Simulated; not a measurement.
Cost and result by functional for the surface energy of the (110) surface of C54 TiSi2 in its 1x1 cell (cut with top plane 2 Si, bottom plane 2 Si), outermost plane spacing 0.68 Å in the ideal cut, in the program (plane waves, PAW). Single points on the PBE structure, on one kind of machine; costs are rough ratios of the slab run's core time (references not counted) to the cheapest single point. r2SCAN's cost holds its higher cutoff (500 against 420 eV). Differences are taken against r2SCAN for comparison alone: no measured value is at hand, so the table doesn't rank accuracy.

Slab: 36 atoms, Si24Ti12, 11.7 Å thick at the start; k 8x5x1, smearing 0.1 eV, dipole-corrected; all atoms relaxed; start symmetry kept, larger cells not searched; no spin, no spin-orbit, no U. These notes are the PBE run's.

| functional | relative cost | surface energy (J/m²) | less r2SCAN (J/m²) |
|---|---|---|---|
| LDA | 1 | 2.53 | 0.23 |
| RPBE | 1 | 2.03 | -0.28 |
| PBEsol | 1 | 2.45 | 0.15 |
| r2SCAN | 2 | 2.30 | 0.00 |
| PBE (the relaxed run's value) | – | 2.19 | -0.11 |

The values span 0.50 J/m², while the single points' costs differ by a factor of roughly 2. Differences are of unrounded values.

The program is a code for electronic structure.
